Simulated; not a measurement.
## Unnamed-code run on NiPt (R-3m, 2 atoms in the cell): self-consistent single point

Method of the run: LDA (PW92), default PAW files made with PBE (plane waves; the unnamed code).

The input file:

Unnamed-code input:
```yaml
# NiPt
crystal:
  lattice:
    - [1.346832, 0.777593, 4.208499]
    - [-1.346832, 0.777593, 4.208499]
    - [0.000000, -1.555188, 4.208499]
  atoms:
    - { symbol: Ni, position_ang: [0.000000, 0.000000, 0.000000], spin: 2.0 }
    - { symbol: Pt, position_ang: [0.000000, -0.000001, 6.312748] }
basis:
  ecutwfc: 420.0
kpoints:
  mp_grid:
    grid: [14, 14, 14]
hamiltonian:
  xc: lda
  pseudopotentials:
    kind: paw
magnetization:
  spin_polarized: true
scf:
  occupations:
    method: fermi_dirac
    width: 0.1
output:
  forces: true
  eigenvalues: true
  stress: true
```

Output (repeated stretches shortened):

```
WARN dft: RAYON_NUM_THREADS=1 ignored (pool sized by the plan → 1); use --threads N
basis.fft_grid_basis auto: the FFT boxes are laid along the combinations [[1, 0, -1], [0, 1, -1], [0, 0, 1]] of the cell's own vectors, 2.694, 2.694 and 4.487 …
Pseudopotentials: kind: paw
Pseudopotential: Ni, paw, valence charge 18
Pseudopotential: Pt, paw, valence charge 18
Crystal: 2 atoms, lattice volume = 26.445 Å³
Basis set: ecut = 420 eV, 537 PW (Γ), FFT grids on a1−a3, a2−a3, a3
Bands: 23, of which v1, the nominal top of the filled ones, is band 18 counted from 1 (17 counted from 0)
Symmetry: 12 space group operations
Space group: R-3m (ITA 166), of the structure as read, at distance tolerance 3.0e-5 Å
Magnetic group: BNS 166.97 (UNI 1327), of the structure as read, at distance tolerance 3.0e-5 Å
k-points: 288 of 2744
PAW frozen core: Ni, regenerated for the run's functional, and the local potential with it
PAW frozen core: Pt, regenerated for the run's functional, and the local potential with it
Initial density: superposition of atomic densities (chi_scale 0.1, normalization cell)
Starting moments: Σ|m| = 2 μB on 1 of 2 sites
Initial wavefunctions: pseudopotential atomic-orbital guess
Eigensolver: davidson
Functional: x = slater, c = lda
SCF iter   1: F=—  HF=-18018.039202 eV  |F-HF|=—  |Δ(HF+E_count)|=         —  Δρ=1.58e-1 (↑1.20e-1 ↓1.58e-1)  dr2=7.00e0  dr2_m=3.78e0  M=0.641 μB ∫|m|=0.673 μB  β_m=0.30  ethr=3.10e-3  ⟨swp⟩=4.9  Hψ=49358  notcnv=0
Mixer restart at iter 1: flushing history
all-band conjugate gradients solve this SCF's bands
preconditioner: auto → Kerker (q_TF=auto, 2.872 Å⁻¹)
spin=Collinear: Kerker preconditioning applied to the charge; magnetization (m = ρ↑ − ρ↓) channel mixes plain (no charge-response kernel on spin).
SCF iter   2: F=—  HF=-18018.130009 eV  |F-HF|=—  |Δ(HF+E_count)|=   9.08e-2  Δρ=1.00e-1 (↑7.74e-2 ↓1.00e-1)  dr2=2.68e0  dr2_m=1.60e0  M=0.735 μB ∫|m|=0.773 μB  β_m=0.55  ethr=3.10e-3  ⟨swp⟩=2.1  Hψ=20916  notcnv=0  defer=10
SCF iter   3: F=—  HF=-18018.467186 eV  |F-HF|=—  |Δ(HF+E_count)|=   3.37e-1  Δρ=3.74e-2 (↑7.22e-3 ↓3.74e-2)  dr2=4.90e-1  dr2_m=8.29e-2  M=0.736 μB ∫|m|=0.785 μB  β_m=0.68  ethr=3.10e-3  ⟨swp⟩=2.6  Hψ=23853  notcnv=0  defer=16
SCF iter   4: F=—  HF=-18018.471190 eV  |F-HF|=—  |Δ(HF+E_count)|=   4.00e-3  Δρ=1.57e-2 (↑1.06e-2 ↓1.57e-2)  dr2=7.63e-2  dr2_m=3.59e-3  M=0.841 μB ∫|m|=0.898 μB  β_m=0.66  ethr=1.36e-3  ⟨swp⟩=2.1  Hψ=22138  notcnv=0  defer=53
SCF iter   5: F=—  HF=-18018.439963 eV  |F-HF|=—  |Δ(HF+E_count)|=   3.12e-2  Δρ=8.43e-3 (↑3.02e-3 ↓8.43e-3)  dr2=9.37e-3  dr2_m=5.39e-3  M=0.836 μB ∫|m|=0.894 μB  β_m=0.83  ethr=2.12e-4  ⟨swp⟩=2.5  Hψ=24035  notcnv=0  defer=54
SCF iter   6: F=—  HF=-18018.443856 eV  |F-HF|=—  |Δ(HF+E_count)|=   3.89e-3  Δρ=4.98e-3 (↑1.73e-3 ↓4.98e-3)  dr2=4.37e-3  dr2_m=1.79e-3  M=0.867 μB ∫|m|=0.928 μB  β_m=0.92  ethr=2.60e-5  ⟨swp⟩=2.0  Hψ=18182  notcnv=0  defer=54
SCF iter   7: F=—  HF=-18018.443497 eV  |F-HF|=—  |Δ(HF+E_count)|=   3.59e-4  Δρ=1.34e-3 (↑4.22e-4 ↓1.34e-3)  dr2=8.77e-4  dr2_m=5.76e-5  M=0.866 μB ∫|m|=0.930 μB  β_m=0.90  ethr=1.21e-5  ⟨swp⟩=2.1  Hψ=18955  notcnv=0  defer=54
SCF iter   8: F=—  HF=-18018.443606 eV  |F-HF|=—  |Δ(HF+E_count)|=   1.09e-4  Δρ=1.45e-3 (↑4.32e-4 ↓1.45e-3)  dr2=7.80e-4  dr2_m=6.75e-5  M=0.867 μB ∫|m|=0.930 μB  β_m=0.95  ethr=2.44e-6  ⟨swp⟩=1.0  Hψ=13344  notcnv=0  defer=54
SCF iter   9: F=—  HF=-18018.443550 eV  |F-HF|=—  |Δ(HF+E_count)|=   5.65e-5  Δρ=1.29e-4 (↑5.54e-5 ↓1.29e-4)  dr2=8.34e-6  dr2_m=3.94e-7  M=0.870 μB ∫|m|=0.934 μB  β_m=0.98  ethr=2.17e-6  ⟨swp⟩=1.3  Hψ=13470  notcnv=0  defer=54
SCF iter  10: F=—  HF=-18018.443549 eV  |F-HF|=—  |Δ(HF+E_count)|=   7.52e-7  Δρ=1.59e-5 (↑4.17e-6 ↓1.59e-5)  dr2=9.32e-8  dr2_m=1.37e-8  M=0.871 μB ∫|m|=0.935 μB  β_m=0.99  ethr=2.32e-8  ⟨swp⟩=2.0  Hψ=15455  notcnv=0  defer=54
SCF iter  11: F=-18018.443549 eV  HF=-18018.443549 eV  |F-HF|=1.58e-8  |Δ(HF+E_count)|=  6.18e-11  Δρ=6.26e-6 (↑1.95e-6 ↓6.26e-6)  dr2=1.76e-8  dr2_m=1.74e-9  M=0.871 μB ∫|m|=0.935 μB  ethr=2.59e-10  ⟨swp⟩=2.9  Hψ=45641  notcnv=0
SCF 1 converged in 11 iterations: F = -18018.443549 eV  dr2 = 1.76e-8
SCF converged after 11 iterations
Magnetization: 0.8708 μB (18.4354 up, 17.5646 down)
Absolute magnetization: 0.9354 μB (∫|ρ↑−ρ↓|, with the PAW one-centre terms)
Spin contamination: 0.0153 ħ² per cell (⟨S²⟩ above its minimum at these occupations)
Per-site moments (μB) at R_I (Å): [(0.7069454791909259, 1.0793379236663316), (0.19042928102336612, 1.0793379236663316)]
Free energy (F): -18018.443549 eV
Harris-Foulkes:  -18018.443549 eV  (|F-HF|=1.58e-8)
Internal energy: -18018.341001 eV  (E = F + TS)
E sigma→0 (E₀):  -18018.392275 eV
Entropy (-TS):   -0.102548 eV (-51.274 meV/atom)
Fermi energy:    20.405796 eV
--- Per-component energies (eV) ---
  E_band       = -422.704231
  E_kinetic    = 921.149634
  E_local      = -5051.772619  (includes V_loc(G=0)·N_el)
  E_nonlocal   = 847.909464
  E_hartree    = 2048.263668
  E_xc         = -344.815246
  E_vxc        = -412.013923  (∫ρ·V_xc dr)
  E_paw        = -10742.868184  (= ΣΔE_a)
  E_vpaw       = -824.499681  (= ΣTr[D̂ρ^β])
  E_aug_tail   = 0.000606  (compensation charges beyond the density's cutoff)
  E_ewald      = -5697.106313
  E_core_change = 0.897990  (= ΣΔE_core)
  E_smearing   = -0.102548  (= −TS)
  E_closure    = 0.000000  (closes the sum)
  Σ components = -18018.443549   (vs F -18018.443549, Δ=0.00e0)
--- Forces (eV/Å), atoms counted from 1 ---
  atom   1  Ni     0.00000000    -0.00000000    -0.00000000
  atom   2  Pt     0.00000000     0.00000000    -0.00000000
  max |Σ_I F_I| component: 6.74e-29 eV/Å
--- Stress (GPa, compression-positive) ---
      -10.027336       0.000000      -0.000000
        0.000000     -10.027336       0.000000
        0.000000       0.000000     -10.100145
  P = ⅓ Tr σ = -10.0516 GPa (-100.516 kbar)
  The stress holds the Pulay correction. Without it, at fixed plane waves, as pw.x and ABINIT print it: P = -10.1178 GPa
--- Band table (eV; the first three rows and the last of 576) ---
  k-point 0 ↑: bands = ["-82.1666", "-78.4849", "-43.0798", "-42.8996", "-42.8996", "-32.5426", "-32.3992", "-32.3992", "10.4754", "13.8820", "16.3963", "16.3963", "17.7553", "17.7553", "18.0403", "19.1232", "19.1232", "20.1750", "20.1750", [...]
  k-point 1 ↑: bands = ["-82.1662", "-78.4832", "-43.0793", "-42.9030", "-42.9005", "-32.5396", "-32.4242", "-32.4053", "10.6722", "14.0120", "16.2884", "16.5395", "17.6017", "17.7831", "18.0763", "19.0718", "19.1435", "19.1988", "20.1239", [...]
  k-point 2 ↑: bands = ["-82.1651", "-78.4785", "-43.0779", "-42.9127", "-42.9029", "-32.5312", "-32.4940", "-32.4223", "11.2367", "14.3692", "16.0334", "16.9465", "17.1157", "17.8651", "18.1625", "18.5113", "18.9523", "19.2093", "19.9830", [...]
  k-point 287 ↓: bands = ["-81.3278", "-78.3769", "-42.2638", "-42.0881", "-42.0881", "-32.3985", "-32.2840", "-32.2840", "11.6770", "14.2482", "16.3817", "16.6976", "16.6976", "18.5425", "19.1576", "19.1576", "19.1867", "19.1867", "19.7307", [...]
```

The run converged in 11 iterations.

The starting cell comes from a database of computed structures (which also holds hypothetical and non-ambient phases and stackings), without a prior relaxation at this level. Its lattice was rescaled by up to half a per cent. Spin-orbit coupling is off. With one magnetic atom in the cell only a parallel order is possible. With a pressure of about -10 GPa the cell is away from its equilibrium volume at this level. The unnamed code's pressure includes its estimate of the finite-basis (Pulay) stress.
